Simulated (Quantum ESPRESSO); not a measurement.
A user runs Quantum ESPRESSO on TeO2 (P2_12_12_1, 12 atoms in the cell) and asks whether the run is sound. The aim is a self-consistent single point with DFT, PBEsol, plane waves, GBRV 1.5 ultrasoft (PBESOL) pseudopotentials.

Cell that was meant: a = 4.4073 Å, b = 4.8710 Å, c = 8.7285 Å, α = 90.00°, β = 90.00°, γ = 90.00°.

Part of the input:

```fortran
  ibrav = 0
  nat = 12
  ntyp = 2
  ecutwfc = 20
  ecutrho = 100
  occupations = 'fixed'
  nbnd = 40
/
```

The program printed (abridged):

```
     Message from routine setup:
     using ibrav=0 with symmetry is DISCOURAGED, use correct ibrav instead
     G-vector sticks info
   [... lines left out ...]
        k(   10) = (  -0.5000000   0.0000000  -0.2524646), wk =   0.0833333
        k(   11) = (  -0.5000000   0.3016024   0.0000000), wk =   0.1666667
        k(   12) = (  -0.5000000   0.3016024  -0.2524646), wk =   0.1666667

     Dense  grid:    21331 G-vectors     FFT dimensions: (  30,  30,  54)

     Smooth grid:    15267 G-vectors     FFT dimensions: (  24,  30,  48)

     Initial potential from superposition of free atoms

     starting charge      71.9992, renormalised to      72.0000
     Self-consistent Calculation

     iteration #  1     ecut=    20.00 Ry     beta= 0.30

     total energy              =    -361.01723059 Ry
     estimated scf accuracy    <       2.45819859 Ry

     iteration #  2     ecut=    20.00 Ry     beta= 0.30

     total energy              =    -361.30615732 Ry
     estimated scf accuracy    <       0.22363334 Ry

     iteration #  3     ecut=    20.00 Ry     beta= 0.30

     total energy              =    -361.29200200 Ry
     estimated scf accuracy    <       0.07302255 Ry

   [... 11 blocks of this kind left out ...]

     iteration # 15     ecut=    20.00 Ry     beta= 0.30

     total energy              =    -361.29933713 Ry
     estimated scf accuracy    <          1.3E-09 Ry

     iteration # 16     ecut=    20.00 Ry     beta= 0.30
     End of self-consistent calculation

     highest occupied, lowest unoccupied level (ev):     5.2492    8.3331

!    total energy              =    -361.29933722 Ry
     estimated scf accuracy    <          1.6E-10 Ry

     convergence has been achieved in  16 iterations

     Forces acting on atoms (cartesian axes, Ry/au):

     atom    1 type  1   force =    -0.05361978   -0.07131638   -0.03311403
     atom    2 type  1   force =     0.05361978    0.07131638   -0.03311403
     atom    3 type  1   force =    -0.05361978    0.07131638    0.03311403
     atom    4 type  1   force =     0.05361978   -0.07131638    0.03311403
     atom    5 type  2   force =     0.05315976   -0.01253321   -0.00024027
   [... lines left out ...]

     Total force =     0.256997     Total SCF correction =     0.000022

          total   stress  (Ry/bohr**3)                   (kbar)     P=     -642.96
  -0.00434310   0.00000000   0.00000000         -638.89        0.00        0.00
   0.00000000  -0.00450143   0.00000000            0.00     -662.18        0.00
   0.00000000   0.00000000  -0.00426777            0.00        0.00     -627.81

   JOB DONE.
```

Can these results be used? Check the input.

The run is not sound. The fault is an energy in the wrong unit. A bare number is read in the key's own unit, and eV, Ry (13.6 eV) and Ha (27.2 eV) lie far apart, so the setting ends up far from the one that was meant. To fix it, convert the value to the unit that the key expects. The run converged in 16 iterations without an error; against the sound input the free energy rises by 2.03 eV/atom, the pressure goes from 10.37 to -64.30 GPa, the largest force goes from 2.382 to 2.447 eV/Å and the gap on the mesh goes from 3.191 to 3.084 eV.

The sound input it was made from differs as follows (other fixes are possible):
```diff
-  ecutwfc = 20
-  ecutrho = 100
+  ecutwfc = 40
+  ecutrho = 200
```

With that input, the run converged in 14 iterations: free energy E − TS -4940.0765 eV; top of the valence band (on the code's own zero) 5.16 eV; gap on the k-point mesh 3.19 eV; pressure 10.37 GPa; largest force (vector length) 2.382 eV/Å (DFT, PBEsol, plane waves, GBRV 1.5 ultrasoft (PBESOL) pseudopotentials).

On the sound input: the starting cell comes from a database of computed structures (which also holds hypothetical and non-ambient phases and stackings), without a prior relaxation at this level. Spin-orbit coupling is off. With a pressure of about 10 GPa the cell is away from its equilibrium volume at this level. Forces in this geometry exceed 1 eV/Å.
